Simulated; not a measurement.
CsCl-type ScAg, treated with PBE (PAW).

Run with plane-wave cutoff 500 eV, no spin polarisation, scalar-relativistic PAW data made under PBE.

Computed at the level's own relaxed cell.

Give the computed volume per atom and equilibrium lattice constant a.


- volume per atom = 20.34 Å³/atom
- equilibrium lattice constant a = 3.439 Å

The computed numbers hold no vibrational or temperature effects.
